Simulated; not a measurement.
# One system, several functionals: AlN (wurtzite), prismatic {11-20} plane, cut in the gap of 1.57 Å between AlAlNN and AlAlNN layers, slip along <1-100>

Plane waves (420 eV; r2SCAN 500 eV), PAW. Every level runs on PBE's geometry and lattice, references too; where a level's own lattice differs, its energies carry a bias. One fault in a tilted cell, atoms relaxed along the normal alone, height held, which raises the peaks: these energies are no barriers of a crystal free to open at the fault. The relaxation kept the symmetry of its start, so a lower minimum of less symmetry isn't excluded. Γ-centred 5×5×2 mesh, Fermi-Dirac smearing of 0.05 eV. No spin-orbit coupling.

```tsv
level	highest fault energy of the shifts 1/6, 1/3, 1/2 and 2/3 (J/m²)	pressure of the bulk reference at PBE's lattice (GPa)	cost of a single point against PBEsol's (rough)
LDA	[?]	-8.1	1
PBEsol	[?]	-3.4	1
PBE	8.39	0.0	like PBEsol
r2SCAN	[?]	-4.6	2
```

Q: What belongs in the gaps?

A: 
- LDA, highest fault energy of the shifts 1/6, 1/3, 1/2 and 2/3 (J/m²): 7.94
- PBEsol, highest fault energy of the shifts 1/6, 1/3, 1/2 and 2/3 (J/m²): 8.23
- r2SCAN, highest fault energy of the shifts 1/6, 1/3, 1/2 and 2/3 (J/m²): 8.73
